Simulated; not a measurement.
Take GaN in the zinc blende structure (space group F-43m, No. 216; a = 4.5488 Å) as the base. Axes: x, y, z lie along the cube axes.

It is then changed as follows: uniaxial strain ε_xx = +0.53 %, all other strain components held at zero, atoms relaxed at fixed cell.

Levels (PAW, earlier PAW set): PBE (420 eV, no SOC); r2SCAN (500 eV, no SOC).

The geometry is relaxed with PBE.

| Item | Value |
|---|---|
| PBE width of the top valence band | 3.48 eV |
| PBE electron mass | 0.14 mₑ (at Γ) |
| PBE lowest conduction level above the VBM at special points | Γ 1.50 eV; X 3.33 eV; M 3.36 eV; N 4.41 eV |

What does r2SCAN give at this geometry for the width of the top valence band, electron mass and lowest conduction level above the VBM at special points?

The width of the top valence band increases by 0.06 eV to 3.54 eV; the electron mass becomes 0.15 mₑ (at Γ) (PBE: 0.14 mₑ (at Γ)); the lowest conduction level above the VBM at special points goes from Γ 1.50 eV; X 3.33 eV; M 3.36 eV; N 4.41 eV to Γ 1.90 eV; X 3.74 eV; M 3.77 eV; N 4.94 eV.

Single points use the geometry relaxed with PBE. The levels and masses belong to the bands next to the band gap. Masses are band curvatures over ±0.01 Å⁻¹ around the edge. No phonon test of stability was made. This is not the structure that GaN has at room temperature and ambient pressure. Labels are those of the standard path for the cell's own space group.
